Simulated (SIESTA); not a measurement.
**Sensitivity of a calculation on a (100) slab of ZnS (cut from a parent of space group no. 186; 16 atoms in the cell) to its settings**

```yaml
crystal:
  lattice:
    - [3.78487, 0.00000, 0.00000]
    - [0.00000, 6.20367, 0.00000]
    - [0.00000, 0.00000, 24.98640]
  atoms:
    - { symbol: Zn, position: [0.36111, 0.00014, 0.28015] }
    - { symbol: Zn, position: [0.86111, 0.50014, 0.32412] }
    - { symbol: Zn, position: [0.86111, 0.00014, 0.41206] }
    - { symbol: Zn, position: [0.36111, 0.50014, 0.45603] }
    - { symbol: Zn, position: [0.36111, 0.00014, 0.54397] }
    - { symbol: Zn, position: [0.86111, 0.50014, 0.58794] }
    - { symbol: Zn, position: [0.86111, 0.00014, 0.67588] }
    - { symbol: Zn, position: [0.36111, 0.50014, 0.71985] }
    - { symbol: S, position: [0.36111, 0.37486, 0.28015] }
    - { symbol: S, position: [0.86111, 0.87486, 0.32412] }
    - { symbol: S, position: [0.86111, 0.37486, 0.41206] }
    - { symbol: S, position: [0.36111, 0.87486, 0.45603] }
    - { symbol: S, position: [0.36111, 0.37486, 0.54397] }
    - { symbol: S, position: [0.86111, 0.87486, 0.58794] }
    - { symbol: S, position: [0.86111, 0.37486, 0.67588] }
    - { symbol: S, position: [0.36111, 0.87486, 0.71985] }
```

Base run A: GGA PBE, numerical atomic orbitals DZP, PseudoDojo PBE standard norm-conserving potentials (rewritten from UPF to PSML) (SIESTA), self-consistent single point.

Its settings: XC.functional = GGA; XC.authors = PBE; potentials = PseudoDojo PBE standard; PAO.BasisSize = DZP; PAO.EnergyShift = 0.01 Ry; MeshCutoff = 400 Ry; kgrid.MonkhorstPack = 5 3 1; OccupationFunction = FD; ElectronicTemperature = 100 meV; MaxSCFIterations = 150; SCF.Mixer.Method = Pulay; SCF.Mixer.Weight = 0.2; SCF.Mixer.History = 8; SCF.DM.Tolerance = 1.0E-05.

The starting cell comes from a database of computed structures (which also holds hypothetical and non-ambient phases and stackings), without a prior relaxation at this level. The slab is cut from that crystal, and its faces are unrelaxed. Its lattice was rescaled in the plane by a random factor within 2.5 % of one. Spin polarisation is off, though cut faces can carry moments; a gap of a slab can lie between surface states. Values carry the incompleteness of an atom-centred basis. In the base run, forces exceed 1 eV/Å.

ΔF is the free energy per atom less that of run A. A dash stands where there is no value to compare (another energy zero or no entropy term, no result, no spin, no clean gap, or a mesh too coarse for one). Absolute energies have different zeros for different potentials, functionals, Hubbard and dispersion terms and are not compared across them.

| run | change | ΔF (meV/atom) | largest force (eV/Å) | gap on the mesh (eV) |
|---|---|---|---|---|
| A | base | 0.00 | 1.695 | 1.888 |
| B | DFTU.ProjectorGenerationMethod: default → 2; DFTU.CutoffNorm: default → 0.9; DFTU.FirstIteration: default → true; DFTU.proj: default → [Zn 1, n=3 2, 7.00 0.00, 0.00 0.00] [GGA PBE+U] | – | 1.531 | 2.060 |
| C | lattice scaled in the plane by 1.015 | 5.5 | 1.855 | 1.796 |
| D | PAO.SplitNorm: default → 0.05 | 41.4 | 1.680 | 2.270 |
| E | PAO.Polarization.NonPerturbative: default → true | -71.2 | 1.672 | 1.891 |

Run C against A: The free energy rises by 5.5 meV/atom, the largest force goes from 1.695 to 1.855 eV/Å and the gap on the mesh goes from 1.888 to 1.796 eV.

Run B against A: The largest force goes from 1.695 to 1.531 eV/Å and the gap on the mesh goes from 1.888 to 2.060 eV.
